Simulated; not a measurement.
The parent structure is CsPbBr3 in the cubic perovskite structure (space group Pm-3m, No. 221; a = 6.003 Å). Axes: x, y, z lie along the cube axes.

All numbers come from PBE, no spin-orbit coupling.

Before the change:

| Property | Value |
|---|---|
| Valley order | R along ⟨111⟩ 1.78 eV |
| Hole mass | 0.18 mₑ (at R) |

Perturbation: biaxial strain −0.50 %, plane normal [111], relaxed out of plane (Cartesian); in-plane vectors clamped, the third vector and the atoms free.

Q: What does the calculation give for the out-of-plane strain after the change?

A: The out-of-plane strain amounts to +0.65 %.

Q: What happens to the valley order?

A: The valley order (the lowest conduction-band minima on the path, energy above the VBM, named in the base's zone) becomes R along [111] 1.76 eV; M along [110] 2.25 eV (base: R along ⟨111⟩ 1.78 eV).

Q: Estimate the effect on the in-plane stress.

A: The mean in-plane stress (compression positive) amounts to +0.1 GPa.

Q: Predict the new energy relative to the base.

A: The energy stays essentially unchanged.

Q: Predict the new hole mass.

A: The hole mass goes from 0.18 mₑ (at R) to 0.17 mₑ (at R).

Spin-orbit coupling, missing from the scalar runs, can matter with Pb. The levels and masses belong to the bands next to the band gap. Masses are band curvatures over ±0.01 Å⁻¹ around the edge. No phonon test of stability was made. Many cubic perovskites are stable only at high temperature; tilts and polar distortions were not tested. This is not the structure that CsPbBr3 has at room temperature and ambient pressure.
